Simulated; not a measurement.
Starting geometry of a relaxation of a model of amorphous carbon (C$_{192}$), as a machine-learned potential (CHGNet) left it. It is a model cell: composition and starting density were chosen by hand, and all elements were melted together.

```
CELL_PARAMETERS angstrom
     11.75260     0.00000     0.00000
      0.00000    11.75260     0.00000
      0.00000     0.00000    11.75260
ATOMIC_POSITIONS crystal
  C  0.96897 0.68223 0.61403
  C  0.12063 0.29385 0.24898
  C  0.18626 0.62877 0.87923
  C  0.36702 0.18321 0.54041
  C  0.74631 0.32746 0.69334
  C  0.43013 0.89875 0.43522
  C  0.11937 0.19735 0.85372
  C  0.54519 0.54769 0.20510
  C  0.57824 0.49217 0.01137
  C  0.31088 0.14448 0.81607
  C  0.84402 0.99117 0.70139
  C  0.69136 0.84231 0.15367
  C  0.48652 0.13309 0.38793
  C  0.43525 0.37352 0.76077
  C  0.94883 0.11168 0.23243
  C  0.27335 0.34008 0.63895
  C  0.09802 0.16576 0.08903
  C  0.21149 0.60183 0.17288
  C  0.15699 0.79336 0.26850
  C  0.52332 0.85524 0.26385
  C  0.35555 0.44827 0.91743
  C  0.25357 0.78921 0.08468
  C  0.41534 0.23358 0.09673
  C  0.76528 0.70165 0.32925
  C  0.82248 0.52315 0.41035
  C  0.59456 0.99540 0.64501
  C  0.37657 0.65946 0.62141
  C  0.16233 0.50756 0.88673
  C  0.43233 0.17326 0.98705
  C  0.49520 0.93794 0.34279
  C  0.03608 0.66196 0.70855
  C  0.41353 0.12253 0.75154
  C  0.32093 0.89362 0.80388
  C  0.11220 0.70537 0.93542
  C  0.63996 0.32915 0.74634
  C  0.36908 0.40917 0.44590
  C  0.89335 0.43071 0.44120
  C  0.99665 0.90139 0.15001
  C  0.40585 0.95755 0.53618
  C  0.14151 0.19735 0.98084
  C  0.74671 0.01635 0.34993
  C  0.36536 0.31837 0.54698
  C  0.18575 0.05270 0.43616
  C  0.69127 0.19087 0.24947
  C  0.87697 0.55044 0.19905
  C  0.75453 0.89494 0.03981
  C  0.06096 0.31038 0.68225
  C  0.00911 0.91988 0.26984
  C  0.36788 0.60422 0.04333
  C  0.74813 0.58072 0.49068
  C  0.84998 0.99109 0.01947
  C  0.07689 0.59469 0.32923
  C  0.13241 0.41416 0.23368
  C  0.29173 0.94137 0.58597
  C  0.48870 0.24869 0.18348
  C  0.72893 0.63499 0.80804
  C  0.56727 0.66609 0.18951
  C  0.55753 0.72274 0.57600
  C  0.76076 0.59855 0.61064
  C  0.27820 0.91177 0.91619
  C  0.24981 0.23781 0.99291
  C  0.57818 0.89658 0.16901
  C  0.46714 0.51110 0.29496
  C  0.01107 0.03225 0.53040
  C  0.76848 0.36723 0.20003
  C  0.80041 0.25541 0.25059
  C  0.01357 0.37545 0.86871
  C  0.80170 0.99620 0.59119
  C  0.20076 0.95929 0.51292
  C  0.28248 0.97160 0.18152
  C  0.56652 0.30052 0.48834
  C  0.56344 0.00451 0.00238
  C  0.79357 0.97167 0.81205
  C  0.43663 0.70094 0.35861
  C  0.31311 0.38302 0.73993
  C  0.26283 0.93651 0.70752
  C  0.50596 0.07817 0.81660
  C  0.50868 0.73763 0.26981
  C  0.35775 0.68737 0.74636
  C  0.61080 0.25743 0.18595
  C  0.33420 0.19283 0.92351
  C  0.54465 0.05112 0.33184
  C  0.73367 0.30391 0.94287
  C  0.05725 0.48193 0.29740
  C  0.11882 0.30640 0.49667
  C  0.95953 0.66920 0.80943
  C  0.81198 0.78369 0.00124
  C  0.87935 0.36968 0.54480
  C  0.99594 0.70619 0.91361
  C  0.38230 0.94808 0.10306
  C  0.41730 0.58597 0.37277
  C  0.08644 0.41688 0.46726
  C  0.74394 0.81198 0.28081
  C  0.80240 0.10545 0.01069
  C  0.29264 0.41723 0.10893
  C  0.64354 0.33958 0.86783
  C  0.65534 0.36553 0.16658
  C  0.76099 0.34492 0.57234
  C  0.05689 0.46539 0.93274
  C  0.85515 0.65291 0.65250
  C  0.02015 0.79440 0.08463
  C  0.07592 0.29276 0.80289
  C  0.23930 0.65426 0.77475
  C  0.34296 0.85409 0.01007
  C  0.71281 0.70280 0.01041
  C  0.50915 0.96230 0.10124
  C  0.29599 0.28511 0.09955
  C  0.52224 0.24533 0.38855
  C  0.94528 0.01920 0.30302
  C  0.42851 0.40015 0.33611
  C  0.98050 0.50409 0.02336
  C  0.24473 0.09066 0.24478
  C  0.01294 0.28049 0.32706
  C  0.56417 0.40994 0.91981
  C  0.04975 0.82241 0.46575
  C  0.87901 0.97292 0.89572
  C  0.13678 0.80317 0.01395
  C  0.98357 0.97706 0.84028
  C  0.28292 0.66384 0.10394
  C  0.12447 0.67103 0.23865
  C  0.22435 0.85396 0.19109
  C  0.45593 0.62212 0.71300
  C  0.68143 0.97266 0.84386
  C  0.15873 0.30530 0.61048
  C  0.09977 0.95823 0.85111
  C  0.55487 0.60247 0.95465
  C  0.67475 0.60732 0.70133
  C  0.08199 0.10507 0.45163
  C  0.21456 0.47732 0.17360
  C  0.65978 0.94808 0.96080
  C  0.03381 0.68143 0.14581
  C  0.35243 0.52451 0.46369
  C  0.18665 0.57260 0.59183
  C  0.35249 0.48435 0.03247
  C  0.68197 0.87468 0.47745
  C  0.05351 0.99363 0.64926
  C  0.56636 0.64717 0.67468
  C  0.29987 0.58030 0.56170
  C  0.45491 0.66212 0.97467
  C  0.10313 0.52351 0.51202
  C  0.84276 0.44683 0.15506
  C  0.59432 0.46785 0.12287
  C  0.76104 0.19410 0.97559
  C  0.40900 0.78092 0.44525
  C  0.66725 0.65071 0.91392
  C  0.41657 0.77217 0.93293
  C  0.52598 0.34286 0.68981
  C  0.92657 0.76877 0.99548
  C  0.66526 0.08381 0.30330
  C  0.65236 0.72426 0.11518
  C  0.88802 0.01765 0.50604
  C  0.99905 0.40416 0.37542
  C  0.36965 0.12908 0.42973
  C  0.94373 0.33625 0.64830
  C  0.72974 0.89624 0.36888
  C  0.86014 0.33009 0.73965
  C  0.06638 0.22320 0.42966
  C  0.25998 0.43571 0.84561
  C  0.45770 0.41217 0.86899
  C  0.42130 0.12031 0.63054
  C  0.95893 0.99251 0.08735
  C  0.15446 0.63524 0.69127
  C  0.05995 0.61697 0.44508
  C  0.19494 0.12132 0.79139
  C  0.07365 0.84308 0.34122
  C  0.88810 0.43122 0.04096
  C  0.96019 0.99107 0.72286
  C  0.86126 0.02713 0.39267
  C  0.89685 0.35959 0.85110
  C  0.96997 0.58912 0.11853
  C  0.59711 0.01570 0.76521
  C  0.39159 0.79197 0.81998
  C  0.15899 0.00358 0.74015
  C  0.18183 0.19973 0.18688
  C  0.83457 0.37217 0.95218
  C  0.02080 0.71609 0.50446
  C  0.67634 0.32411 0.50211
  C  0.00712 0.10067 0.12418
  C  0.90998 0.22017 0.27285
  C  0.64795 0.76230 0.49958
  C  0.50695 0.09067 0.93816
  C  0.49065 0.32586 0.57819
  C  0.27655 0.09937 0.36565
  C  0.16340 0.90915 0.93607
  C  0.48431 0.02159 0.59610
  C  0.68636 0.95960 0.56961
  C  0.08431 0.92485 0.54141
  C  0.71259 0.68219 0.43848
  C  0.84576 0.66014 0.77434
  C  0.46559 0.29687 0.29708
  C  0.44404 0.73342 0.54956
  C  0.82778 0.59380 0.30278
```

Level of theory: PBE-D3(BJ), scalar-relativistic without spin-orbit coupling (plane waves to 420 eV, PAW). Sampling: one k-point at (1/4, 1/4, 1/4); Fermi-Dirac width 0.05 eV; no spin polarisation. One k-point is coarse where levels lie close to the Fermi energy, as here: forces can move by some tenths of an eV/Å on a denser mesh. The cell may change its volume and shape.

Bonds are counted up to C-C 1.80 Å.

Task: What does the relaxation do?

Result: The energy falls by 39 meV/atom in 24 steps, and the largest force component goes from 3.02 to 0.022 eV/Å. The run converged. The volume changes by +1.8 %, to 1652.5 Å³ (the energy change holds a step of up to some meV/atom where a fresh plane-wave basis is taken at the new cell). Stress components of up to 0.0 GPa stay. Mean coordination at one set of cut-offs (metal atoms count anions alone where O, N, F or Cl are present): C 3.07 to 3.08. A later run seeded with moments kept them and lay lower, so this end isn't the lowest state found.

Task: Which 6 atoms move most, and how (Å, apart from the cell's own change and a common shift)?

Result: 
| atom | dx | dy | dz |
|---|---|---|---|
| C112 | 0.90 | -0.77 | 0.32 |
| C174 | -0.28 | 0.62 | -0.35 |
| C70 | 0.36 | -0.34 | 0.11 |
| C34 | -0.10 | -0.16 | 0.43 |
| C131 | 0.16 | -0.04 | -0.39 |
| C3 | -0.08 | -0.16 | 0.27 |
